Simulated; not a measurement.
Adsorption energy and surface dipole of H on the 1x1 (101) surface of anatase TiO2 (cut with top plane O), one in a 2x1 cell, started at the site 'over Ti at depth 1.4 Å', worked from the runs' numbers; total energies count from the potentials' own zero.

Host crystal: anatase TiO2, with a band gap (PBE, scalar-relativistic without spin-orbit coupling).

Level of theory: PBE (plane waves to 420 eV, PAW).

Slab: 37 atoms, 9.4 Å thick at the start under the adsorbate (thin: gaps and levels are the slab's own); k 3x4x1, smearing 0.01 eV, dipole-corrected; 14 atoms held, the rest relaxed; no symmetry held; spin-polarised, ending with about 0.5 μB a cell, a value that depends on the mesh; orders that need a larger cell were not tried, no spin-orbit, no U, no dispersion correction. The slab shows no gap over 0.04 eV on its mesh. In the relaxation the H left its start over Ti and ended bound to an O atom at 0.97 Å, as a hydroxyl; the values below are for that state. It is one chosen start, not shown to be the lowest state of the adsorbate.

```csv
quantity,value
slab with the adsorbate,-43678.504 eV
"clean slab, same cell and mesh",-43662.869 eV
"reference, ½ H2(g)",-15.872 eV
area of the cell,39.58 Å²
change of the step from the bottom to the top vacuum level,-1.050 eV
```

### Question
What is the adsorption energy against this reference?

### Answer
E(slab + adsorbate) − E(slab) − E(reference) = 0.24 eV, so in this state the adsorbate is less stable than in the reference, at a coverage of 2.53 a nm².

### Question
What dipole does adsorption add to the slab along the outward normal (Helmholtz relation, ε₀ = 0.005526 e/(V·Å))?

### Answer
p = −ε₀·A·ΔV = 0.230 e·Å = 1.10 D; its positive end points to the vacuum, which lowers the vacuum level.
